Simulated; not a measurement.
Consider MoS2 in the 3R-MoS2 type structure (space group R3m, No. 160; layered, stacked along the Cartesian z axis).

```
MoS2
1.0
    1.57661     0.91026     5.99789
   -1.57661     0.91026     5.99789
    0.00000    -1.82051     5.99789
Mo S
1 2
Direct
  0.00002   0.00002   0.00002
  0.75353   0.75353   0.75353
  0.57975   0.57975   0.57975
```

Cartesian axes are those of the cell as printed.

Level of theory: DFT with PBE-D3(BJ), PAW potentials and a 420 eV plane-wave cutoff, spin-orbit coupling left out, earlier PAW set.

Modification: a pure shear with ε_yz = ε_zy = 0.0315, atoms relaxed at fixed cell.

**Question.** Predict the stress tensor and what it implies for the stiffness.

**Answer.** Stress of the strained cell less that of the base (GPa, compression positive):
```
  -0.16    0.00    0.00
   0.00    0.47   -1.89
   0.00   -1.89    0.77
```

Then −Δσ/γ with γ = 2ε = 0.0630 gives secant stiffness values (nonlinear terms included at this strain): C44 ≈ 30 GPa.

As a check, the harmonic strain energy −½ V₀ Δσ:ε is 6.4 meV/atom; the computed energy rise is 6.0 meV/atom.

Stability against distortions was not tested.
